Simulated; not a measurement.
Al vacancy + Si on the Al site in fcc Al. Computed with PBE, PAW (plane waves to 420 eV).

Input:

Input:
```yaml
crystal:
  lattice:
    - [12.12587784, 0.0, 0.0]
    - [0.0, 12.12587784, 0.0]
    - [0.0, 0.0, 12.12587784]
  atoms:
    - { symbol: Si, position: [0.0, 0.1666666667, 0.1666666667] }
    - { symbol: Al, position: [0.1666666667, 0.0, 0.1666666667] }
    - { symbol: Al, position: [0.1666666667, 0.1666666667, 0.0] }
    - { symbol: Al, position: [0.0, 0.0, 0.3333333333] }
    - { symbol: Al, position: [0.0, 0.1666666667, 0.5] }
    - { symbol: Al, position: [0.1666666667, 0.0, 0.5] }
    - { symbol: Al, position: [0.1666666667, 0.1666666667, 0.3333333333] }
    - { symbol: Al, position: [0.0, 0.0, 0.6666666667] }
    - { symbol: Al, position: [0.0, 0.1666666667, 0.8333333333] }
    - { symbol: Al, position: [0.1666666667, 0.0, 0.8333333333] }
    - { symbol: Al, position: [0.1666666667, 0.1666666667, 0.6666666667] }
    - { symbol: Al, position: [0.0, 0.3333333333, 0.0] }
    - { symbol: Al, position: [0.0, 0.5, 0.1666666667] }
    - { symbol: Al, position: [0.1666666667, 0.3333333333, 0.1666666667] }
    - { symbol: Al, position: [0.1666666667, 0.5, 0.0] }
    - { symbol: Al, position: [0.0, 0.3333333333, 0.3333333333] }
    - { symbol: Al, position: [0.0, 0.5, 0.5] }
    - { symbol: Al, position: [0.1666666667, 0.3333333333, 0.5] }
    - { symbol: Al, position: [0.1666666667, 0.5, 0.3333333333] }
    - { symbol: Al, position: [0.0, 0.3333333333, 0.6666666667] }
    - { symbol: Al, position: [0.0, 0.5, 0.8333333333] }
    - { symbol: Al, position: [0.1666666667, 0.3333333333, 0.8333333333] }
    - { symbol: Al, position: [0.1666666667, 0.5, 0.6666666667] }
    - { symbol: Al, position: [0.0, 0.6666666667, 0.0] }
    - { symbol: Al, position: [0.0, 0.8333333333, 0.1666666667] }
    - { symbol: Al, position: [0.1666666667, 0.6666666667, 0.1666666667] }
    - { symbol: Al, position: [0.1666666667, 0.8333333333, 0.0] }
    - { symbol: Al, position: [0.0, 0.6666666667, 0.3333333333] }
    - { symbol: Al, position: [0.0, 0.8333333333, 0.5] }
    - { symbol: Al, position: [0.1666666667, 0.6666666667, 0.5] }
    - { symbol: Al, position: [0.1666666667, 0.8333333333, 0.3333333333] }
    - { symbol: Al, position: [0.0, 0.6666666667, 0.6666666667] }
    - { symbol: Al, position: [0.0, 0.8333333333, 0.8333333333] }
    - { symbol: Al, position: [0.1666666667, 0.6666666667, 0.8333333333] }
    - { symbol: Al, position: [0.1666666667, 0.8333333333, 0.6666666667] }
    - { symbol: Al, position: [0.3333333333, 0.0, 0.0] }
    - { symbol: Al, position: [0.3333333333, 0.1666666667, 0.1666666667] }
    - { symbol: Al, position: [0.5, 0.0, 0.1666666667] }
    - { symbol: Al, position: [0.5, 0.1666666667, 0.0] }
    - { symbol: Al, position: [0.3333333333, 0.0, 0.3333333333] }
    - { symbol: Al, position: [0.3333333333, 0.1666666667, 0.5] }
    - { symbol: Al, position: [0.5, 0.0, 0.5] }
    - { symbol: Al, position: [0.5, 0.1666666667, 0.3333333333] }
    - { symbol: Al, position: [0.3333333333, 0.0, 0.6666666667] }
    - { symbol: Al, position: [0.3333333333, 0.1666666667, 0.8333333333] }
    - { symbol: Al, position: [0.5, 0.0, 0.8333333333] }
    - { symbol: Al, position: [0.5, 0.1666666667, 0.6666666667] }
    - { symbol: Al, position: [0.3333333333, 0.3333333333, 0.0] }
    - { symbol: Al, position: [0.3333333333, 0.5, 0.1666666667] }
    - { symbol: Al, position: [0.5, 0.3333333333, 0.1666666667] }
    - { symbol: Al, position: [0.5, 0.5, 0.0] }
    - { symbol: Al, position: [0.3333333333, 0.3333333333, 0.3333333333] }
    - { symbol: Al, position: [0.3333333333, 0.5, 0.5] }
    - { symbol: Al, position: [0.5, 0.3333333333, 0.5] }
    - { symbol: Al, position: [0.5, 0.5, 0.3333333333] }
    - { symbol: Al, position: [0.3333333333, 0.3333333333, 0.6666666667] }
    - { symbol: Al, position: [0.3333333333, 0.5, 0.8333333333] }
    - { symbol: Al, position: [0.5, 0.3333333333, 0.8333333333] }
    - { symbol: Al, position: [0.5, 0.5, 0.6666666667] }
    - { symbol: Al, position: [0.3333333333, 0.6666666667, 0.0] }
    - { symbol: Al, position: [0.3333333333, 0.8333333333, 0.1666666667] }
    - { symbol: Al, position: [0.5, 0.6666666667, 0.1666666667] }
    - { symbol: Al, position: [0.5, 0.8333333333, 0.0] }
    - { symbol: Al, position: [0.3333333333, 0.6666666667, 0.3333333333] }
    - { symbol: Al, position: [0.3333333333, 0.8333333333, 0.5] }
    - { symbol: Al, position: [0.5, 0.6666666667, 0.5] }
    - { symbol: Al, position: [0.5, 0.8333333333, 0.3333333333] }
    - { symbol: Al, position: [0.3333333333, 0.6666666667, 0.6666666667] }
    - { symbol: Al, position: [0.3333333333, 0.8333333333, 0.8333333333] }
    - { symbol: Al, position: [0.5, 0.6666666667, 0.8333333333] }
    - { symbol: Al, position: [0.5, 0.8333333333, 0.6666666667] }
    - { symbol: Al, position: [0.6666666667, 0.0, 0.0] }
    - { symbol: Al, position: [0.6666666667, 0.1666666667, 0.1666666667] }
    - { symbol: Al, position: [0.8333333333, 0.0, 0.1666666667] }
    - { symbol: Al, position: [0.8333333333, 0.1666666667, 0.0] }
    - { symbol: Al, position: [0.6666666667, 0.0, 0.3333333333] }
    - { symbol: Al, position: [0.6666666667, 0.1666666667, 0.5] }
    - { symbol: Al, position: [0.8333333333, 0.0, 0.5] }
    - { symbol: Al, position: [0.8333333333, 0.1666666667, 0.3333333333] }
    - { symbol: Al, position: [0.6666666667, 0.0, 0.6666666667] }
    - { symbol: Al, position: [0.6666666667, 0.1666666667, 0.8333333333] }
    - { symbol: Al, position: [0.8333333333, 0.0, 0.8333333333] }
    - { symbol: Al, position: [0.8333333333, 0.1666666667, 0.6666666667] }
    - { symbol: Al, position: [0.6666666667, 0.3333333333, 0.0] }
    - { symbol: Al, position: [0.6666666667, 0.5, 0.1666666667] }
    - { symbol: Al, position: [0.8333333333, 0.3333333333, 0.1666666667] }
    - { symbol: Al, position: [0.8333333333, 0.5, 0.0] }
    - { symbol: Al, position: [0.6666666667, 0.3333333333, 0.3333333333] }
    - { symbol: Al, position: [0.6666666667, 0.5, 0.5] }
    - { symbol: Al, position: [0.8333333333, 0.3333333333, 0.5] }
    - { symbol: Al, position: [0.8333333333, 0.5, 0.3333333333] }
    - { symbol: Al, position: [0.6666666667, 0.3333333333, 0.6666666667] }
    - { symbol: Al, position: [0.6666666667, 0.5, 0.8333333333] }
    - { symbol: Al, position: [0.8333333333, 0.3333333333, 0.8333333333] }
    - { symbol: Al, position: [0.8333333333, 0.5, 0.6666666667] }
    - { symbol: Al, position: [0.6666666667, 0.6666666667, 0.0] }
    - { symbol: Al, position: [0.6666666667, 0.8333333333, 0.1666666667] }
    - { symbol: Al, position: [0.8333333333, 0.6666666667, 0.1666666667] }
    - { symbol: Al, position: [0.8333333333, 0.8333333333, 0.0] }
    - { symbol: Al, position: [0.6666666667, 0.6666666667, 0.3333333333] }
    - { symbol: Al, position: [0.6666666667, 0.8333333333, 0.5] }
    - { symbol: Al, position: [0.8333333333, 0.6666666667, 0.5] }
    - { symbol: Al, position: [0.8333333333, 0.8333333333, 0.3333333333] }
    - { symbol: Al, position: [0.6666666667, 0.6666666667, 0.6666666667] }
    - { symbol: Al, position: [0.6666666667, 0.8333333333, 0.8333333333] }
    - { symbol: Al, position: [0.8333333333, 0.6666666667, 0.8333333333] }
    - { symbol: Al, position: [0.8333333333, 0.8333333333, 0.6666666667] }
  host:
    repeats: [3, 3, 3]
    atoms:
      - { symbol: Al, position: [0.0, 0.0, 0.0] }
      - { symbol: Al, position: [0.0, 0.5, 0.5] }
      - { symbol: Al, position: [0.5, 0.0, 0.5] }
      - { symbol: Al, position: [0.5, 0.5, 0.0] }
basis:
  ecutwfc: 420
  ecutrho_ratio: 4
  xc_grid: 2
kpoints:
  mp_grid: { grid: [4, 4, 4], shift: [0.5, 0.5, 0.5] }
hamiltonian:
  xc: pbe
  dispersion: none
  pseudopotentials: { kind: paw }
scf:
  n_extra_bands: 42
  occupations: { method: fermi_dirac, width: 0.05 }
relax:
  f_tol: 0.02
  max_steps: 90
checkpoint:
  write: qp0m0.run
  write_every: 1000
output:
  forces: true
```

Log, shortened and rounded:

```
Relaxation: its limit of steps is 90 (relax.max_steps)
WARN dft: RAYON_NUM_THREADS=8 ignored (pool sized by the plan → 8); use --threads N
Pseudopotentials: kind: paw
Pseudopotential: Si, paw, valence charge 4
Pseudopotential: Al, paw, valence charge 3
Functional definition: PBE
Crystal: 107 atoms, lattice volume = 1782.952 Å³
Basis set: ecut = 420 eV, 34889 PW (Γ), exchange–correlation on 180×180×180 points (8 copies of the dense FFT grid, shifted against one another)
Bands: 203, of which v1, the nominal top of the filled ones, is band 161 counted from 1 (160 counted from 0)
Symmetry: 4 space group operations
Space group: Amm2 (ITA 38), of the structure as read, at distance tolerance 1.2e-4 Å
k-points: 12 of 64 (time reversal used)
Initial density: superposition of atomic densities (neutral atoms: chi_scale 0, normalization atom), corrected by the library's trained network
Initial wavefunctions: pseudopotential atomic-orbital guess
Eigensolver: davidson
Functional: x = pbe(κ = 0.804, μ = 0.219515), c = pbe(β = 0.066725)
SCF iter   1: F=—  HF=-57610.058789 eV  |F-HF|=—  |Δ(HF+E_count)|=         —  Δρ=6.39e-4  dr2=2.33e-2  ethr=1.77e-3  ⟨swp⟩=7.8  Hψ=12895  notcnv=0
all-band conjugate gradients solve this SCF's bands
preconditioner: auto → Kerker (q_TF=auto, 2.051 Å⁻¹)
SCF iter   2: F=—  HF=-57610.062657 eV  |F-HF|=—  |Δ(HF+E_count)|=   3.87e-3  Δρ=3.77e-4  dr2=8.12e-3  ethr=7.23e-6  ⟨swp⟩=3.2  Hψ=5050  notcnv=0  defer=5
SCF iter   3: F=—  HF=-57610.062885 eV  |F-HF|=—  |Δ(HF+E_count)|=   2.28e-4  Δρ=7.17e-5  dr2=3.39e-4  ethr=2.52e-6  ⟨swp⟩=2.1  Hψ=3378  notcnv=0  defer=5
SCF iter   4: F=—  HF=-57610.062955 eV  |F-HF|=—  |Δ(HF+E_count)|=   6.94e-5  Δρ=3.40e-5  dr2=7.40e-5  ethr=1.05e-7  ⟨swp⟩=2.3  Hψ=3910  notcnv=0  defer=5
iter 5 did not close the SCF: its close was put off for the readings that it lacked (scf_convergence_deferred on its scf_iter line)
SCF iter   5: F=-57610.062977 eV  HF=-57610.062976 eV  |F-HF|=3.48e-7  |Δ(HF+E_count)|=   2.14e-5  Δρ=9.95e-6  dr2=4.16e-6  ethr=2.30e-8  ⟨swp⟩=2.0  Hψ=4248  notcnv=0  defer=5
SCF iter   6: F=-57610.062978 eV  HF=-57610.062978 eV  |F-HF|=9.57e-8  |Δ(HF+E_count)|=   1.49e-6  Δρ=2.40e-6  dr2=2.54e-7  ethr=1.29e-9  ⟨swp⟩=2.5  Hψ=8665  notcnv=0
SCF 1 converged in 6 iterations: F = -57610.062978 eV  dr2 = 2.54e-7
relax step   1: F+E_penalty+E_count = -57610.06297755 eV  Δ(F+E_penalty+E_count) = +0.000e0 eV  max|allowed force component| = 2.534e-1 eV/Å  Δτ_max = 0.0000 Å  (6 SCF iters, dr2 threshold 1.00e-5 eV, accepted)
[...]
  atom  38  Al     0.00000000    -0.00016953     0.00003046
  atom  39  Al     0.00000000     0.00003046    -0.00016953
  atom  40  Al    -0.00227346    -0.00036485    -0.00317109
  atom  41  Al    -0.00120749    -0.00084770    -0.00133722
  atom  42  Al     0.00000000     0.00075011    -0.00113441
  atom  43  Al     0.00000000    -0.00096604    -0.00117535
  atom  44  Al    -0.00198555     0.00048985     0.00193431
  atom  45  Al    -0.00025915    -0.00010068     0.00143338
  atom  46  Al     0.00000000     0.00010911     0.00089245
  atom  47  Al     0.00000000    -0.00094139     0.00226873
  atom  48  Al    -0.00227346    -0.00317109    -0.00036485
  atom  49  Al    -0.00120749    -0.00133722    -0.00084770
  atom  50  Al     0.00000000    -0.00117535    -0.00096604
  atom  51  Al     0.00000000    -0.00113441     0.00075011
  atom  52  Al    -0.00021456    -0.00046507    -0.00046507
  atom  53  Al    -0.00048640     0.00007663     0.00007663
  atom  54  Al     0.00000000    -0.00045133    -0.00024739
  atom  55  Al     0.00000000    -0.00024739    -0.00045133
  atom  56  Al    -0.00092835    -0.00123800     0.00023810
  atom  57  Al     0.00001364     0.00053531     0.00074908
  atom  58  Al     0.00000000    -0.00011718     0.00073002
  atom  59  Al     0.00000000    -0.00058468    -0.00015193
  atom  60  Al    -0.00198555     0.00193431     0.00048985
  atom  61  Al    -0.00025915     0.00143338    -0.00010068
  atom  62  Al     0.00000000     0.00226873    -0.00094139
  atom  63  Al     0.00000000     0.00089245     0.00010911
  atom  64  Al    -0.00092835     0.00023810    -0.00123800
  atom  65  Al     0.00001364     0.00074908     0.00053531
  atom  66  Al     0.00000000    -0.00015193    -0.00058468
  atom  67  Al     0.00000000     0.00073002    -0.00011718
  atom  68  Al    -0.00188186     0.00115753     0.00115753
  atom  69  Al     0.00015689     0.00014094     0.00014094
  atom  70  Al    -0.00000000     0.00047122     0.00073215
  atom  71  Al     0.00000000     0.00073215     0.00047122
  atom  72  Al    -0.00173889     0.00144361     0.00144361
  atom  73  Al    -0.00068414    -0.00112977    -0.00112977
  atom  74  Al     0.00703773     0.00622711     0.00228704
  atom  75  Al     0.00703773     0.00228704     0.00622711
  atom  76  Al     0.00227346    -0.00036485    -0.00317109
  atom  77  Al     0.00120749    -0.00084770    -0.00133722
  atom  78  Al    -0.00129728    -0.00013389     0.00130645
  atom  79  Al    -0.00456020     0.00165144     0.00359811
  atom  80  Al     0.00198555     0.00048985     0.00193431
  atom  81  Al     0.00025915    -0.00010068     0.00143338
  atom  82  Al    -0.00528136     0.00065880    -0.00167159
  atom  83  Al    -0.00103732    -0.00019880    -0.00154776
  atom  84  Al     0.00227346    -0.00317109    -0.00036485
  atom  85  Al     0.00120749    -0.00133722    -0.00084770
  atom  86  Al    -0.00456020     0.00359811     0.00165144
  atom  87  Al    -0.00129728     0.00130645    -0.00013389
  atom  88  Al     0.00021456    -0.00046507    -0.00046507
  atom  89  Al     0.00048640     0.00007663     0.00007663
  atom  90  Al     0.00096885    -0.00023265     0.00107887
  atom  91  Al     0.00096885     0.00107887    -0.00023265
  atom  92  Al     0.00092835    -0.00123800     0.00023810
  atom  93  Al    -0.00001364     0.00053531     0.00074908
  atom  94  Al    -0.00193361    -0.00053691     0.00190901
  atom  95  Al     0.00196413    -0.00035922     0.00053570
  atom  96  Al     0.00198555     0.00193431     0.00048985
  atom  97  Al     0.00025915     0.00143338    -0.00010068
  atom  98  Al    -0.00103732    -0.00154776    -0.00019880
  atom  99  Al    -0.00528136    -0.00167159     0.00065880
  atom 100  Al     0.00092835     0.00023810    -0.00123800
  atom 101  Al    -0.00001364     0.00074908     0.00053531
  atom 102  Al     0.00196413     0.00053570    -0.00035922
  atom 103  Al    -0.00193361     0.00190901    -0.00053691
  atom 104  Al     0.00188186     0.00115753     0.00115753
  atom 105  Al    -0.00015689     0.00014094     0.00014094
  atom 106  Al     0.00011562     0.00031609     0.00056380
  atom 107  Al     0.00011562     0.00056380     0.00031609
  max |Σ_I F_I| component: 4.17e-6 eV/Å
--- Band table ---
  band table: none
--- Relaxed structure (3 steps of the walk, 3 accepted, 0 SCFs on fresh bases) ---
  F+E_penalty+E_count = -57610.17885916 eV   max|allowed force component| = 1.714e-2 eV/Å
  atoms:
    - { symbol: Si, position: [9.22534e-20, 0.164381, 0.164381] }
    - { symbol: Al, position: [0.160530, 0.001242, 0.163286] }
    - { symbol: Al, position: [0.160530, 0.163286, 0.001242] }
    - { symbol: Al, position: [9.22534e-20, 0.000842, 0.332064] }
    - { symbol: Al, position: [9.22534e-20, 0.166507, 0.499903] }
    - { symbol: Al, position: [0.166534, -2.57067e-06, 0.499908] }
    - { symbol: Al, position: [0.165408, 0.166288, 0.331959] }
    - { symbol: Al, position: [9.22534e-20, -6.22214e-05, 0.667097] }
    - { symbol: Al, position: [9.22534e-20, 0.163817, 0.835613] }
    - { symbol: Al, position: [0.163165, 0.000176, 0.836590] }
    - { symbol: Al, position: [0.166414, 0.166395, 0.667033] }
    - { symbol: Al, position: [9.22534e-20, 0.332064, 0.000842] }
    - { symbol: Al, position: [9.22534e-20, 0.499903, 0.166507] }
    - { symbol: Al, position: [0.165408, 0.331959, 0.166288] }
    - { symbol: Al, position: [0.166534, 0.499908, -2.57067e-06] }
    - { symbol: Al, position: [9.22534e-20, 0.331347, 0.331347] }
    - { symbol: Al, position: [9.22534e-20, 0.499679, 0.499679] }
    - { symbol: Al, position: [0.166444, 0.333169, 0.499896] }
    - { symbol: Al, position: [0.166444, 0.499896, 0.333169] }
    - { symbol: Al, position: [9.22534e-20, 0.332265, 0.667715] }
    - { symbol: Al, position: [9.22534e-20, 0.499789, 0.833682] }
    - { symbol: Al, position: [0.166359, 0.332842, 0.833680] }
    - { symbol: Al, position: [0.166242, 0.499813, 0.666869] }
    - { symbol: Al, position: [9.22534e-20, 0.667097, -6.22214e-05] }
    - { symbol: Al, position: [9.22534e-20, 0.835613, 0.163817] }
    - { symbol: Al, position: [0.166414, 0.667033, 0.166395] }
    - { symbol: Al, position: [0.163165, 0.836590, 0.000176] }
    - { symbol: Al, position: [9.22534e-20, 0.667715, 0.332265] }
    - { symbol: Al, position: [9.22534e-20, 0.833682, 0.499789] }
    - { symbol: Al, position: [0.166242, 0.666869, 0.499813] }
    - { symbol: Al, position: [0.166359, 0.833680, 0.332842] }
    - { symbol: Al, position: [9.22534e-20, 0.667871, 0.667871] }
    - { symbol: Al, position: [9.22534e-20, 0.836377, 0.836377] }
    - { symbol: Al, position: [0.166368, 0.667179, 0.833813] }
    - { symbol: Al, position: [0.166368, 0.833813, 0.667179] }
    - { symbol: Al, position: [0.331680, 0.000281, 0.000281] }
    - { symbol: Al, position: [0.332046, 0.166189, 0.166189] }
    - { symbol: Al, position: [0.5, 0.000144, 0.166359] }
    - { symbol: Al, position: [0.5, 0.166359, 0.000144] }
    - { symbol: Al, position: [0.331850, 2.87253e-05, 0.331943] }
    - { symbol: Al, position: [0.333037, 0.166323, 0.499737] }
    - { symbol: Al, position: [0.5, 0.000145, 0.499822] }
    - { symbol: Al, position: [0.5, 0.166297, 0.332961] }
    - { symbol: Al, position: [0.332040, 0.000141, 0.667894] }
    - { symbol: Al, position: [0.332338, 0.166343, 0.834086] }
    - { symbol: Al, position: [0.5, 0.000149, 0.833912] }
    - { symbol: Al, position: [0.5, 0.166298, 0.666942] }
    - { symbol: Al, position: [0.331850, 0.331943, 2.87253e-05] }
    - { symbol: Al, position: [0.333037, 0.499737, 0.166323] }
    - { symbol: Al, position: [0.5, 0.332961, 0.166297] }
    - { symbol: Al, position: [0.5, 0.499822, 0.000145] }
    - { symbol: Al, position: [0.333270, 0.333235, 0.333235] }
    - { symbol: Al, position: [0.333196, 0.500032, 0.500032] }
    - { symbol: Al, position: [0.5, 0.332987, 0.499791] }
    - { symbol: Al, position: [0.5, 0.499791, 0.332987] }
    - { symbol: Al, position: [0.333241, 0.333201, 0.666669] }
    - { symbol: Al, position: [0.333226, 0.500015, 0.833690] }
    - { symbol: Al, position: [0.5, 0.332937, 0.833934] }
    - { symbol: Al, position: [0.5, 0.499830, 0.666915] }
    - { symbol: Al, position: [0.332040, 0.667894, 0.000141] }
    - { symbol: Al, position: [0.332338, 0.834086, 0.166343] }
    - { symbol: Al, position: [0.5, 0.666942, 0.166298] }
    - { symbol: Al, position: [0.5, 0.833912, 0.000149] }
    - { symbol: Al, position: [0.333241, 0.666669, 0.333201] }
    - { symbol: Al, position: [0.333226, 0.833690, 0.500015] }
    - { symbol: Al, position: [0.5, 0.666915, 0.499830] }
    - { symbol: Al, position: [0.5, 0.833934, 0.332937] }
    - { symbol: Al, position: [0.333231, 0.666681, 0.666681] }
    - { symbol: Al, position: [0.332679, 0.833808, 0.833808] }
    - { symbol: Al, position: [0.5, 0.666955, 0.833870] }
    - { symbol: Al, position: [0.5, 0.833870, 0.666955] }
    - { symbol: Al, position: [0.668320, 0.000281, 0.000281] }
    - { symbol: Al, position: [0.667954, 0.166189, 0.166189] }
    - { symbol: Al, position: [0.839470, 0.001242, 0.163286] }
    - { symbol: Al, position: [0.839470, 0.163286, 0.001242] }
    - { symbol: Al, position: [0.668150, 2.87253e-05, 0.331943] }
    - { symbol: Al, position: [0.666963, 0.166323, 0.499737] }
    - { symbol: Al, position: [0.833466, -2.57067e-06, 0.499908] }
    - { symbol: Al, position: [0.834592, 0.166288, 0.331959] }
    - { symbol: Al, position: [0.667960, 0.000141, 0.667894] }
    - { symbol: Al, position: [0.667662, 0.166343, 0.834086] }
    - { symbol: Al, position: [0.836835, 0.000176, 0.836590] }
    - { symbol: Al, position: [0.833586, 0.166395, 0.667033] }
    - { symbol: Al, position: [0.668150, 0.331943, 2.87253e-05] }
    - { symbol: Al, position: [0.666963, 0.499737, 0.166323] }
    - { symbol: Al, position: [0.834592, 0.331959, 0.166288] }
    - { symbol: Al, position: [0.833466, 0.499908, -2.57067e-06] }
    - { symbol: Al, position: [0.666730, 0.333235, 0.333235] }
    - { symbol: Al, position: [0.666804, 0.500032, 0.500032] }
    - { symbol: Al, position: [0.833556, 0.333169, 0.499896] }
    - { symbol: Al, position: [0.833556, 0.499896, 0.333169] }
    - { symbol: Al, position: [0.666759, 0.333201, 0.666669] }
    - { symbol: Al, position: [0.666774, 0.500015, 0.833690] }
    - { symbol: Al, position: [0.833641, 0.332842, 0.833680] }
    - { symbol: Al, position: [0.833758, 0.499813, 0.666869] }
    - { symbol: Al, position: [0.667960, 0.667894, 0.000141] }
    - { symbol: Al, position: [0.667662, 0.834086, 0.166343] }
    - { symbol: Al, position: [0.833586, 0.667033, 0.166395] }
    - { symbol: Al, position: [0.836835, 0.836590, 0.000176] }
    - { symbol: Al, position: [0.666759, 0.666669, 0.333201] }
    - { symbol: Al, position: [0.666774, 0.833690, 0.500015] }
    - { symbol: Al, position: [0.833758, 0.666869, 0.499813] }
    - { symbol: Al, position: [0.833641, 0.833680, 0.332842] }
    - { symbol: Al, position: [0.666769, 0.666681, 0.666681] }
    - { symbol: Al, position: [0.667321, 0.833808, 0.833808] }
    - { symbol: Al, position: [0.833632, 0.667179, 0.833813] }
    - { symbol: Al, position: [0.833632, 0.833813, 0.667179] }
```
